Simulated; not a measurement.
A bare Mo wire along [110], 31 atoms a period, relaxed period 4.359 Å, atoms relaxed at each strain.

```
strain  energy (meV a period)  axial force (nN)
------  ---------------------  ----------------
-0.015                  +71.2             -3.49
+0.015                  +66.8             +3.24
```

The numbers are results of PBE (plane waves to 420 eV, PAW), not measurements. Mesh 1×1×14. No spin polarisation, so a magnetic state wasn't tested. Periodic along z alone, with about 11 Å of vacuum beside it. An idealised model, cut from the bulk lattice. Only distortions within the start's symmetry and period were free. Values not marked SOC lack spin–orbit coupling. Buckling under compression is shut out by symmetry and the short period. Energies are free energies at a Fermi–Dirac width of 0.05 eV, from the unstrained cell.

Largest distance between nuclei across the axis 10.5 Å.

Question: Work out the axial stiffness dF/dε in two ways, and what it means for a modulus.

Answer: From the forces: (+3.24 − (-3.49))/0.030 = 224 nN. From the energies: (E₊ + E₋)/(ε² c) = 0.1380 eV/(0.015² × 4.359 Å) = 140.7 eV/Å = 225 nN. The two agree to within 1 %. A modulus needs an area, which is a convention at this size: a disc as wide as the nuclei (10.5 Å) gives 259 GPa, one 2.5 Å wider 169 GPa.
